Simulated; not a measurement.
O on the 1x1 (0001) surface of W2C (cut with top plane 3 W), one in a 1x1 cell, energies for each (23.8 Å²). Energies are against ½ O2(g), without zero-point or thermal terms; each row is named by its start.

Host crystal: W2C, a metal or without a clear band gap (PBE).

Calculation: PBE (plane waves to 420 eV, PAW).

Question: Which site binds most strongly?
A) top W
B) over C at depth 1.1 Å
C) hollow W-W-W over C at depth 3.5 Å
D) hollow W-W-W over W at depth 2.3 Å

Answer: C, hollow W-W-W over C at depth 3.5 Å. Adsorption energies: hollow W-W-W over C at depth 3.5 Å -4.74 eV; hollow W-W-W over W at depth 2.3 Å -4.00 eV; over C at depth 1.1 Å -3.53 eV; top W -3.12 eV.
